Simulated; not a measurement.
A set of related cells and their band gap.

Cell A: C (hypothetical, not diamond itself: a diamond net with a C≡C pair set into each bond, Fd-3m), 10 atoms in the cell; this is a structure built by hand that this text hasn't matched to a measured one, k-point mesh 6×6×6 on the run's own vectors.
```
CELL_PARAMETERS angstrom
      0.00000     4.81636     4.81636
      4.81636     0.00000     4.81636
      4.81636     4.81636     0.00000
ATOMIC_POSITIONS crystal
  C  0.00000 0.00000 0.00000
  C  0.25000 0.25000 0.25000
  C  0.08882 0.08882 0.08882
  C  0.16118 0.16118 0.16118
  C  0.08882 0.73354 0.08882
  C  0.16118 0.51646 0.16118
  C  0.08882 0.08882 0.73354
  C  0.16118 0.16118 0.51646
  C  0.73354 0.08882 0.08882
  C  0.51646 0.16118 0.16118
```

Cell B: C (Pn-3m), 10 atoms in the cell; this is a structure built by hand that this text hasn't matched to a measured one, k-point mesh 8×8×8 on the run's own vectors.
```yaml
crystal:
  lattice:
    - [4.83625, 0.00000, 0.00000]
    - [0.00000, 4.83625, 0.00000]
    - [0.00000, 0.00000, 4.83625]
  atoms:
    - { symbol: C, position: [0.50000, 0.50000, 0.50000] }
    - { symbol: C, position: [0.00000, 0.00000, 0.00000] }
    - { symbol: C, position: [0.67783, 0.67783, 0.32217] }
    - { symbol: C, position: [0.82217, 0.82217, 0.17783] }
    - { symbol: C, position: [0.32217, 0.67783, 0.67783] }
    - { symbol: C, position: [0.17783, 0.82217, 0.82217] }
    - { symbol: C, position: [0.67783, 0.32217, 0.67783] }
    - { symbol: C, position: [0.82217, 0.17783, 0.82217] }
    - { symbol: C, position: [0.32217, 0.32217, 0.32217] }
    - { symbol: C, position: [0.17783, 0.17783, 0.17783] }
```

Computed with an electronic-structure code (plane waves, PAW), the program's default PAW set, cutoff 420 eV, 500 eV for r2SCAN. The structures are at rest with PBE; other levels are single points on them. HSE06 runs on coarser k-point meshes, which give the PBE gaps of the finer ones within 0.03 eV. Neutral cells; Fermi-Dirac smearing of at most 0.05 eV in the solids, energies taken to zero width. The lattices are those relaxed with PBE, so at other levels the solids can be strained, which adds to the spread. No structure search was made; lower ones may exist. A dispersion term ran beside these levels; it doesn't touch the electrons. Gaps are highest filled to lowest empty Kohn-Sham level on the run's k-point mesh, states of defects and surfaces included; edges off the mesh make the true gap smaller, and under 0.08 eV counts as none.

Question: Give the band gap (eV) at the level HSE06, cell by cell.

Answer: 
```tsv
system	HSE06
A	6.03
B	5.47
```

With HSE06 the value of A exceeds that of B by 0.56 eV.

Question: And at the other levels?

Answer: 
| system | PBE | r2SCAN |
|---|---|---|
| A | 4.67 (direct) | 5.01 (direct) |
| B | 4.19 (indirect) | 4.45 (indirect) |

With PBE the value of A exceeds that of B by 0.48 eV. With r2SCAN the value of A exceeds that of B by 0.56 eV.

The program is a first-principles code.
